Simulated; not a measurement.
**Unnamed-code run on a sheet of Te2Pd (3 atoms in the cell): self-consistent single point**

Level of theory: PBE (plane waves, PAW; the unnamed code).

Input:

Unnamed-code input:
```yaml
# Te2Pd
crystal:
  lattice:
    - [3.973949, 0.000000, 0.000000]
    - [-1.986975, 3.441541, 0.000000]
    - [0.000000, 0.000000, 17.231047]
  atoms:
    - { symbol: Pd, position_ang: [0.098645, 0.100204, 8.592606] }
    - { symbol: Te, position_ang: [-0.072489, 2.260872, 10.242307] }
    - { symbol: Te, position_ang: [1.960818, 1.080465, 7.011658] }
basis:
  ecutwfc: 420.0
kpoints:
  mp_grid:
    grid: [10, 10, 1]
hamiltonian:
  xc: pbe
  pseudopotentials:
    kind: paw
scf:
  occupations:
    method: cold
    width: 0.05
output:
  forces: true
  eigenvalues: true
  stress: true
```

The program printed (abridged):

```
WARN dft: RAYON_NUM_THREADS=1 ignored (pool sized by the plan → 1); use --threads N
Pseudopotentials: kind: paw
Pseudopotential: Pd, paw, valence charge 18
Pseudopotential: Te, paw, valence charge 16
Crystal: 3 atoms, lattice volume = 235.661 Å³
Basis set: ecut = 420 eV, 4653 PW (Γ), exchange–correlation on 54×54×240 points (8 copies of the dense FFT grid, shifted against one another)
Bands: 30, of which v1, the nominal top of the filled ones, is band 25 counted from 1 (24 counted from 0)
Symmetry: 1 space group operations
Space group: P1 (ITA 1), of the structure as read, at distance tolerance 6.2e-5 Å
k-points: 52 of 100 (time reversal used)
Initial density: superposition of atomic densities (neutral atoms: chi_scale 0, normalization atom), corrected by the library's trained network
Initial wavefunctions: pseudopotential atomic-orbital guess
Eigensolver: davidson
Functional: x = pbe(κ = 0.804, μ = 0.2195149727645171), c = pbe(β = 0.06672455060314922)
SCF iter   1: F=—  HF=-20933.064656 eV  |F-HF|=—  |Δ(HF+E_count)|=         —  Δρ=2.87e-3  dr2=2.90e-2  ethr=1.77e-3  ⟨swp⟩=9.2  Hψ=7973  notcnv=0
all-band conjugate gradients solve this SCF's bands
preconditioner: auto → LDOS
SCF iter   2: F=—  HF=-20933.061970 eV  |F-HF|=—  |Δ(HF+E_count)|=   2.69e-3  S|Δr|=    0.00e0  Δρ=1.67e-3  dr2=6.82e-3  ethr=5.81e-5  ⟨swp⟩=2.8  Hψ=2589  notcnv=0  defer=37
SCF iter   3: F=—  HF=-20933.063193 eV  |F-HF|=—  |Δ(HF+E_count)|=   1.22e-3  S|Δr|=    0.00e0  Δρ=8.22e-4  dr2=3.57e-3  ethr=1.36e-5  ⟨swp⟩=2.0  Hψ=2838  notcnv=0  defer=37
SCF iter   4: F=—  HF=-20933.063211 eV  |F-HF|=—  |Δ(HF+E_count)|=   1.78e-5  S|Δr|=    0.00e0  Δρ=4.23e-4  dr2=6.77e-4  ethr=7.14e-6  ⟨swp⟩=2.0  Hψ=2657  notcnv=0  defer=37
SCF iter   5: F=—  HF=-20933.063475 eV  |F-HF|=—  |Δ(HF+E_count)|=   2.64e-4  S|Δr|=    0.00e0  Δρ=1.19e-4  dr2=9.60e-5  ethr=1.35e-6  ⟨swp⟩=2.6  Hψ=2563  notcnv=0  defer=37
SCF iter   6: F=—  HF=-20933.063529 eV  |F-HF|=—  |Δ(HF+E_count)|=   5.40e-5  S|Δr|=    0.00e0  Δρ=2.80e-5  dr2=3.71e-6  ethr=1.92e-7  ⟨swp⟩=2.5  Hψ=2432  notcnv=0  defer=37
SCF iter   7: F=—  HF=-20933.063530 eV  |F-HF|=—  |Δ(HF+E_count)|=   1.09e-6  S|Δr|=    0.00e0  Δρ=1.37e-5  dr2=9.81e-7  ethr=7.42e-9  ⟨swp⟩=2.0  Hψ=2617  notcnv=0  defer=37
SCF iter   8: F=—  HF=-20933.063530 eV  |F-HF|=—  |Δ(HF+E_count)|=   3.87e-8  S|Δr|=    0.00e0  Δρ=6.39e-6  dr2=1.92e-7  ethr=1.96e-9  ⟨swp⟩=2.0  Hψ=2617  notcnv=0  defer=37
SCF iter   9: F=-20933.063530 eV  HF=-20933.063530 eV  |F-HF|=2.34e-8  |Δ(HF+E_count)|=   4.13e-8  S|Δr|=    0.00e0  Δρ=1.62e-6  dr2=1.74e-8  ethr=2.00e-10  ⟨swp⟩=10.3  Hψ=7042  notcnv=0
SCF 1 converged in 9 iterations: F = -20933.063530 eV  dr2 = 1.74e-8
SCF converged after 9 iterations
Stability not checked (fill_not_monotonic)
Free energy (F): -20933.063530 eV
Harris-Foulkes:  -20933.063530 eV  (|F-HF|=2.34e-8)
Internal energy: -20933.061256 eV  (E = F + TS)
E sigma→0 (E₀):  -20933.062772 eV
Entropy (-TS):   -0.002274 eV (-0.758 meV/atom)
Fermi energy:    0.773125 eV
Step filling:    the computed levels leave a gap of 0.0065 eV = 0.1 smearing widths
--- Per-component energies (eV) ---
  E_band       = -1272.182661
  E_kinetic    = 869.411807
  E_local      = -29684.909828  (includes V_loc(G=0)·N_el)
  E_nonlocal   = -404.065350
  E_hartree    = 14726.311723
  E_xc         = -414.465653
  E_vxc        = -416.061592  (∫ρ·V_xc dr)
  E_paw        = -13074.724902  (= ΣΔE_a)
  E_vpaw       = -1089.190019  (= ΣTr[D̂ρ^β])
  E_aug_tail   = -0.000186  (compensation charges beyond the density's cutoff)
  E_ewald      = 7049.381133
  E_smearing   = -0.002274  (= −TS)
  E_closure    = 0.000000  (closes the sum)
  Σ components = -20933.063530   (vs F -20933.063530, Δ=0.00e0)
--- Forces (eV/Å), atoms counted from 1 ---
  atom   1  Pd    -0.90907883    -0.86513314     0.27125916
  atom   2  Te     0.37521716     0.35446136    -1.15401338
  atom   3  Te     0.53389428     0.51069752     0.88275170
  max |Σ_I F_I| component: 3.26e-5 eV/Å
--- Stress (GPa, compression-positive) ---
       -1.494081       0.085968      -0.153015
        0.085968      -1.690390      -0.151356
       -0.153015      -0.151356      -2.243186
  P = ⅓ Tr σ = -1.8092 GPa (-18.092 kbar)
  The stress holds the Pulay correction. Without it, at fixed plane waves, as pw.x and ABINIT print it: P = -1.8208 GPa
--- Band table (eV; the first three rows and the last of 52) ---
  k-point 0: bands = ["-84.2343", "-50.0055", "-49.9352", "-49.9003", "-36.2514", "-36.2443", "-36.2368", "-36.2166", "-36.2163", "-36.2020", "-36.1967", "-36.1929", "-36.1726", "-36.1712", "-11.2732", "-10.3326", "-3.8642", "-3.3735", "-3.3038", [...]
  k-point 1: bands = ["-84.2343", "-50.0055", "-49.9353", "-49.9006", "-36.2512", "-36.2441", "-36.2369", "-36.2164", "-36.2162", "-36.2017", "-36.1967", "-36.1928", "-36.1725", "-36.1713", "-11.1871", "-10.2919", "-3.7738", "-3.3805", "-3.3392", [...]
  k-point 2: bands = ["-84.2342", "-50.0055", "-49.9356", "-49.9013", "-36.2508", "-36.2437", "-36.2368", "-36.2166", "-36.2156", "-36.2011", "-36.1965", "-36.1925", "-36.1723", "-36.1714", "-10.9438", "-10.1833", "-3.5869", "-3.4294", "-3.3152", [...]
  k-point 51: bands = ["-84.2342", "-50.0054", "-49.9382", "-49.9012", "-36.2495", "-36.2429", "-36.2370", "-36.2170", "-36.2138", "-36.1991", "-36.1961", "-36.1932", "-36.1718", "-36.1701", "-10.0506", "-9.9546", "-4.3472", "-3.3054", "-3.0774", [...]
```

The run converged in 9 iterations.

The starting cell was generated: these elements placed on a structure prototype, without a prior relaxation; it need not be a known phase or ordering of this composition. Its atoms were displaced at random. Spin-orbit coupling is off. Spin polarisation is off. Forces in this geometry exceed 1 eV/Å.
